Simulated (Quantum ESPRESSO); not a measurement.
**Quantum ESPRESSO run on LiBr (Fm-3m, 2 atoms in the cell): self-consistent single point**

Computed with PBE, SSSP 1.1.2 efficiency (PBE) pseudopotentials (plane waves; Quantum ESPRESSO).

Input:

```fortran
&CONTROL
    calculation = 'scf'
    prefix = 'run'
    outdir = './tmp/'
    pseudo_dir = './'
    tprnfor = .true.
    tstress = .true.
/
&SYSTEM
    ibrav = 2
    celldm(1) = 10.4312541929
    nat = 2
    ntyp = 2
    ecutwfc = 40
    ecutrho = 320
    occupations = 'smearing'
    smearing = 'fermi-dirac'
    degauss = 0.00147
/
&ELECTRONS
    conv_thr = 1e-8
    mixing_beta = 0.3
/
ATOMIC_SPECIES
Li     6.9400  li_pbe_v1.4.uspp.F.UPF
Br    79.9040  br_pbe_v1.4.uspp.F.UPF
ATOMIC_POSITIONS {alat}
Li    0.0000000000    0.0000000000    0.0000000000
Br   -0.5000000000    0.5000000000    0.5000000000
K_POINTS {automatic}
10 10 10  0 0 0
```

Output, abridged:

```
     G-vector sticks info
     --------------------
     sticks:   dense  smooth     PW     G-vecs:    dense   smooth      PW
     Sum        1189     595    199                27317     9721    1759

     bravais-lattice index     =            2
     lattice parameter (alat)  =      10.4313  a.u.
     unit-cell volume          =     283.7590 (a.u.)^3
     number of atoms/cell      =            2
     number of atomic types    =            2
     number of electrons       =        10.00
     number of Kohn-Sham states=            9
     kinetic-energy cutoff     =      40.0000  Ry
     charge density cutoff     =     320.0000  Ry
     scf convergence threshold =      1.0E-08
     mixing beta               =       0.3000
     number of iterations used =            8  plain     mixing
     Exchange-correlation=  SLA  PW   PBX  PBC
                           (   1   4   3   4   0   0   0)

     crystal axes: (cart. coord. in units of alat)
               a(1) = (  -0.500000   0.000000   0.500000 )
               a(2) = (   0.000000   0.500000   0.500000 )
               a(3) = (  -0.500000   0.500000   0.000000 )

     reciprocal axes: (cart. coord. in units 2 pi/alat)
               b(1) = ( -1.000000 -1.000000  1.000000 )
               b(2) = (  1.000000  1.000000  1.000000 )
               b(3) = ( -1.000000  1.000000 -1.000000 )

     ./li_pbe_v1.4.uspp.F.UPF
     Pseudo is Ultrasoft, Zval =  3.0
     Using radial grid of  751 points,  5 beta functions with:
     Q(r) pseudized with 10 coefficients,  rinner =    1.150   1.150   1.150

     ./br_pbe_v1.4.uspp.F.UPF
     Pseudo is Ultrasoft + core correction, Zval =  7.0
     Using radial grid of  879 points,  6 beta functions with:
     Q(r) pseudized with  8 coefficients,  rinner =    1.100   1.100   1.100
                                                       1.100   1.100

     atomic species   valence    mass     pseudopotential
     Li                3.00     6.94000     Li( 1.00)
     Br                7.00    79.90400     Br( 1.00)

     48 Sym. Ops., with inversion, found

   Cartesian axes

     site n.     atom                  positions (alat units)
         1        Li     tau(   1) = (   0.0000000   0.0000000   0.0000000  )
         2        Br     tau(   2) = (  -0.5000000   0.5000000   0.5000000  )

     number of k points=    47  Fermi-Dirac smearing, width (Ry)=  0.0015
                       cart. coord. in units 2pi/alat
        k(    1) = (   0.0000000   0.0000000   0.0000000), wk =   0.0020000
        k(    2) = (  -0.1000000   0.1000000  -0.1000000), wk =   0.0160000
        k(    3) = (  -0.2000000   0.2000000  -0.2000000), wk =   0.0160000
   [... 44 lines left out ...]

     Dense  grid:    27317 G-vectors     FFT dimensions: (  45,  45,  45)

     Smooth grid:     9721 G-vectors     FFT dimensions: (  30,  30,  30)

     Initial potential from superposition of free atoms

     starting charge       9.5492, renormalised to      10.0000

     Self-consistent Calculation

     iteration #  1     ecut=    40.00 Ry     beta= 0.30
     Davidson diagonalization with overlap
     ethr =  1.00E-02,  avg # of iterations =  4.6

     Threshold (ethr) on eigenvalues was too large:
     Diagonalizing with lowered threshold

     Davidson diagonalization with overlap
     ethr =  1.71E-04,  avg # of iterations =  3.9

     total energy              =     -61.55051958 Ry
     estimated scf accuracy    <       0.01830240 Ry

     iteration #  2     ecut=    40.00 Ry     beta= 0.30
     Davidson diagonalization with overlap
     ethr =  1.83E-04,  avg # of iterations =  1.0

     total energy              =     -61.54547440 Ry
     estimated scf accuracy    <       0.00770373 Ry

     iteration #  3     ecut=    40.00 Ry     beta= 0.30
     Davidson diagonalization with overlap
     ethr =  7.70E-05,  avg # of iterations =  2.1

     total energy              =     -61.54623612 Ry
     estimated scf accuracy    <       0.00013568 Ry

   [... 7 blocks of this kind left out ...]

     iteration # 11     ecut=    40.00 Ry     beta= 0.30
     Davidson diagonalization with overlap
     ethr =  1.02E-10,  avg # of iterations =  1.0

     total energy              =     -61.54633167 Ry
     estimated scf accuracy    <       0.00000001 Ry

     iteration # 12     ecut=    40.00 Ry     beta= 0.30
     Davidson diagonalization with overlap
     ethr =  1.02E-10,  avg # of iterations =  1.0

     End of self-consistent calculation

          k = 0.0000 0.0000 0.0000 (  1243 PWs)   bands (ev):

   -42.4699 -11.4931   1.9050   1.9050   1.9050   6.7983  12.4131  12.4131
    12.4131

          k =-0.1000 0.1000-0.1000 (  1236 PWs)   bands (ev):

   -42.4698 -11.4530   1.5164   1.8778   1.8778   7.1631  11.8400  12.3648
    12.3648

   [... 45 blocks of this kind left out ...]

     the Fermi energy is     3.7689 ev

!    total energy              =     -61.54633166 Ry
     estimated scf accuracy    <          9.1E-09 Ry
     smearing contrib. (-TS)   =       0.00000000 Ry
     internal energy E=F+TS    =     -61.54633166 Ry

     The total energy is F=E-TS. E is the sum of the following terms:
     one-electron contribution =      -8.75406436 Ry
     hartree contribution      =       6.69946785 Ry
     xc contribution           =     -29.61126482 Ry
     ewald contribution        =     -29.88047033 Ry

     convergence has been achieved in  12 iterations

     Forces acting on atoms (cartesian axes, Ry/au):

     atom    1 type  1   force =     0.00000000    0.00000000    0.00000000
     atom    2 type  2   force =    -0.00000000   -0.00000000   -0.00000000

     Total force =     0.000000     Total SCF correction =     0.000000

          total   stress  (Ry/bohr**3)                   (kbar)     P=       -1.41
  -0.00000957   0.00000000   0.00000000           -1.41        0.00        0.00
   0.00000000  -0.00000957  -0.00000000            0.00       -1.41       -0.00
   0.00000000  -0.00000000  -0.00000957            0.00       -0.00       -1.41

   JOB DONE.
```

The run converged in 12 iterations.

The starting cell comes from a database of computed structures (which also holds hypothetical and non-ambient phases and stackings), without a prior relaxation at this level. Its lattice was rescaled by a random factor within 2.5 % of one.
